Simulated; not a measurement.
## What biaxial strain −1.50 %, plane normal [001], relaxed out of plane does to AlN

Take AlN in the zinc blende structure (space group F-43m, No. 216; a = 4.342 Å) as the base. Axes: x, y, z lie along the cube axes.

Modification: compressive biaxial strain of 1.50 % in the plane normal to [001], as in epitaxy on a mismatched substrate; the out-of-plane cell vector and the atoms relax.

Calculations: LDA, no spin-orbit coupling. Γ-centred 13×13×13 mesh, Fermi–Dirac width 0.05 eV.

```csv
quantity,base,changed,shift
volume per atom,10.23 Å³,10.09 Å³,-0.146 Å³
space group,F-43m (No. 216),I-4m2 (No. 119),–
shortest interatomic distance,1.880 Å,1.872 Å,-0.0086 Å
energy relative to the base (free energy F),0 meV/atom,+4.3 meV/atom,+4.3 meV/atom
band gap,3.25 eV,3.16 eV,-0.096 eV
gap character,–,"indirect, k = (0, 0.154, -0.077) in the run's primitive reciprocal basis → X",–
smallest direct gap,4.39 eV,4.47 eV,+0.08 eV
electron mass,"0.52 mₑ along k, 0.32 mₑ across (at X)","0.50 mₑ along k, 0.33 mₑ across (at X)",–
"valley order (the lowest conduction-band minima on the path, energy above the VBM, named in the base's zone)",X along ⟨100⟩ 3.25 eV; Γ 4.39 eV,X along [010] 3.16 eV; X along [001] 3.31 eV; Γ 4.46 eV,–
out-of-plane strain,–,+1.59 %,–
ratio −ε⊥/ε∥,–,1.06,–
mean in-plane stress (compression positive),–,+4.6 GPa,–
```

Final structure (turned so that z lies along the plane normal):

```yaml
crystal:
  lattice:
    - [3.02439, 0.00000, 0.00000]
    - [0.00000, 3.02439, 0.00000]
    - [1.51219, -1.51219, 2.20574]
  atoms:
    - { symbol: Al, position: [0.00000, 0.00000, 0.00000] }
    - { symbol: N, position: [0.75000, 0.75000, 0.50000] }
```

Masses are band curvatures over ±0.01 Å⁻¹ around the edge. Along k means along the line from Γ to the band edge. Whether these cells are dynamically stable was not tested. This is not the structure that AlN has at room temperature and ambient pressure. k-point labels follow each cell's own Brillouin zone.
